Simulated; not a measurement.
Consider the following.

```yaml
crystal:
  lattice:
    - [2.14301, 1.23727, 10.30954]
    - [-2.14301, 1.23727, 10.30954]
    - [0.00000, -2.47453, 10.30954]
  atoms:
    - { symbol: Sb, position: [0.39725, 0.39725, 0.39725] }
    - { symbol: Sb, position: [0.60275, 0.60275, 0.60275] }
    - { symbol: Te, position: [0.00000, 0.00000, 0.00000] }
    - { symbol: Te, position: [0.21454, 0.21454, 0.21454] }
    - { symbol: Te, position: [0.78546, 0.78546, 0.78546] }
```

No spin polarisation.

All numbers come from r2SCAN+rVV10/PAW, spin-orbit coupling left out. Γ-centred 9×9×9 mesh, Fermi–Dirac width 0.05 eV.

Q: What electron mass does the calculation give?

A: 0.16 mₑ along c, 0.091 mₑ across (at Γ).

Q: What band gap does the calculation give?

A: 0.27 eV.

Spin-orbit coupling, missing from the scalar runs, can matter with Sb and Te. Effective masses come from finite differences of ±0.01 Å⁻¹. No phonon test of stability was made. The cell was made from Bi2Te3 by this change: Bi → Sb. A zero or small gap of Sb2Te3 can be the functional's error rather than a property of the material.
